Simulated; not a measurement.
# CdGa2Se4, pressure series

Consider CdGa₂Se₄ (space group I-4, No. 82; a = 5.8681 Å, c = 10.9788 Å).

Cell and atoms are relaxed at each pressure.

The values are results of plane-wave PAW DFT at the PBE level (unnamed code 420 eV), without spin-orbit coupling, not measurements.

```tsv
pressure (GPa)	band gap (eV)
0	1.34
0.9	1.38
2.1	1.42
4.5	?
9	1.47
15	1.40
```

**Question.** Fit E_g = E₀ + αP + βP² to the rows shown and predict the withheld row.

**Answer.** Least squares on the printed values gives E₀ = 1.35 eV, α = 30.4 meV/GPa, β = -1.8 meV/GPa² (largest residual 0.01 eV); this predicts 1.45 eV, and the run gives 1.46 eV, in agreement.

Load acts through the strain it causes; cell and atoms are relaxed under it. No phonon test of stability was made. Competing high-pressure phases were not computed.
